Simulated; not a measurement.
We consider WO₃ (P6/mmm, No. 191, 12 atoms in the cell; start mp-545665; a measured phase of this formula has another space group), described by r²SCAN+rVV10 (plane waves, PAW).

Numerical settings: plane-wave cutoff 560 eV, 6×6×10 k mesh (along the axes of the cell as run), Fermi–Dirac smearing 0.01 eV, no spin polarisation, scalar-relativistic PAW data made under PBE.

Cell (relaxed at this level):

```cif
data_O9W3
_chemical_formula_sum 'W3 O9'
_space_group_name_H-M_alt 'P 1'
_space_group_IT_number 1
_cell_length_a 7.36963
_cell_length_b 7.36963
_cell_length_c 3.79198
_cell_angle_alpha 90.000
_cell_angle_beta 90.000
_cell_angle_gamma 120.000
loop_
_space_group_symop_operation_xyz
  'x, y, z'
loop_
_atom_site_label
_atom_site_type_symbol
_atom_site_fract_x
_atom_site_fract_y
_atom_site_fract_z
_atom_site_occupancy
W1 W 0.50000 0.50000 0.00000 1
W2 W 0.00000 0.50000 0.00000 1
W3 W 0.50000 0.00000 0.00000 1
O1 O 0.21396 0.42792 0.00000 1
O2 O 0.78604 0.57208 0.00000 1
O3 O 0.78604 0.21396 0.00000 1
O4 O 0.21396 0.78604 0.00000 1
O5 O 0.57208 0.78604 0.00000 1
O6 O 0.42792 0.21396 0.00000 1
O7 O 0.00000 0.50000 0.50000 1
O8 O 0.50000 0.00000 0.50000 1
O9 O 0.50000 0.50000 0.50000 1
```

Question: Estimate the band gap, smallest direct gap on the k points sampled and direct gap at Γ that the calculation returns.

Answer: 
band gap: 0.98 eV
smallest direct gap on the k points sampled: 1.76 eV
direct gap at Γ: 2.05 eV

Spin–orbit coupling is not included.

Static lattice: no zero-point or thermal effects.

Cost on a shared machine: around 110 core-seconds (rough).

A start named mp-… is a Materials Project structure, which need not be a measured phase.

The program is a quantum-chemistry and plane-wave code.
